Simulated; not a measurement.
# Si (diamond structure), cut as sphere centred on an atom, 29 atoms under the ending, 1.04 nm across, dimers on {100} faces where they fit, ended by OH

Cell contents Si29O24H24 (77 atoms). Vacuum separates the object from its periodic images.

All values below come from PBE (plane waves to 420 eV, PAW).

k-points: zone centre alone; occupations: Fermi-Dirac, 0.020 eV; spin polarisation not allowed. No spin-orbit coupling.

```
Item                                                                                          Value
--------------------------------------------------------------------  -----------------------------
electronic character                                                                   not metallic
Kohn-Sham HOMO-LUMO gap                                                                     1.33 eV
depth of the highest filled level under the vacuum level                                    5.04 eV
depth of the lowest empty level under the vacuum level                                      3.71 eV
weight of the highest filled level on the outer atoms and the ending                           0.76
weight of the lowest empty level on the outer atoms and the ending                             0.84
change of bonding against the cut                                                              none
number of neighbours within 2.805 Å (ending not counted)              3 for 24 atoms, 4 for 5 atoms
mean Si-Si distance (least to greatest)                                    2.378 Å (2.314 to 2.456)
cost of relaxation and final run                                               roughly 2 core-hours
```
